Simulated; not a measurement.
## Response to strain in ZnSe

The reference is ZnSe in the zinc blende structure (space group F-43m, No. 216; a = 5.733 Å). Axes: x, y, z lie along the cube axes.

Strains are applied to the cell and any free atomic positions relax.

Computed with PBE (PAW; 420 eV plane waves; without spin-orbit coupling).

Notes on the quantities. energy relative to the base: free energy F.

```tsv
change	shortest interatomic distance	electron mass	energy relative to the base
base	4.691 bohr	0.090 mₑ (at Γ)	0 meV/atom
tensor shear ε_xy = +0.57 %	[?]	0.089 mₑ (at Γ)	+0.4 meV/atom
tensor shear ε_xy = +1.71 %	4.673 bohr	0.089 mₑ (at Γ)	[?]
tensor shear ε_xy = +0.29 %	4.688 bohr	0.090 mₑ (at Γ)	+0.1 meV/atom
tensor shear ε_xy = +1.14 %	4.679 bohr	0.090 mₑ (at Γ)	[?]
tensor shear ε_xy = +0.86 %	4.682 bohr	0.090 mₑ (at Γ)	+0.8 meV/atom
tensor shear ε_xy = +2.00 %	4.670 bohr	–	+4.4 meV/atom
tensor shear ε_xy = +1.43 %	[?]	0.090 mₑ (at Γ)	+2.2 meV/atom
```

What belongs in the blanks?


- tensor shear ε_xy = +0.57 %, shortest interatomic distance: 4.685 bohr
- tensor shear ε_xy = +1.71 %, energy relative to the base: +3.2 meV/atom
- tensor shear ε_xy = +1.14 %, energy relative to the base: +1.4 meV/atom
- tensor shear ε_xy = +1.43 %, shortest interatomic distance: 4.676 bohr

The levels and masses belong to the bands next to the band gap. Effective masses come from finite differences of ±0.01 Å⁻¹. Whether these cells are dynamically stable was not tested.
